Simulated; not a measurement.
The reference is Sr in the fcc (Cu type) structure (space group Fm-3m, No. 225; a = 5.923 Å).

Now apply this change: a negative pressure, −2 GPa.

Levels (PAW): PBEsol (420 eV, no spin-orbit coupling); r2SCAN (500 eV, no spin-orbit coupling).

The geometry is relaxed with PBEsol.

PBEsol pressure: -2.0 GPa

Task: How does going to r2SCAN change the pressure?

Result: The pressure increases by 0.6 GPa, from -2.0 GPa to -1.4 GPa.

Single points use the geometry relaxed with PBEsol. Their cutoffs differ, which shifts pressures a little. Load acts through the strain it causes; cell and atoms are relaxed under it. No phonon test of stability was made.
